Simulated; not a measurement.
The reference is K in the bcc (W type) structure (space group Im-3m, No. 229; a = 5.347 Å).

Computed with r2SCAN/PAW, no SOC.

For the base:

Lattice parameter a: 5.347 Å

Now apply this change: full substitution K → H, then the cell is relaxed at zero pressure with the bcc symmetry kept and without spin polarisation.

Problem. Predict the new lattice parameter a.

Solution. The lattice parameter a falls by 3.545 Å, from 5.347 Å to 1.802 Å.

This bcc hydrogen is a hypothetical atomic metal: at ambient pressure real hydrogen consists of H2 molecules, which the bcc symmetry with one atom per primitive cell can't form. Whether these cells are dynamically stable was not tested.
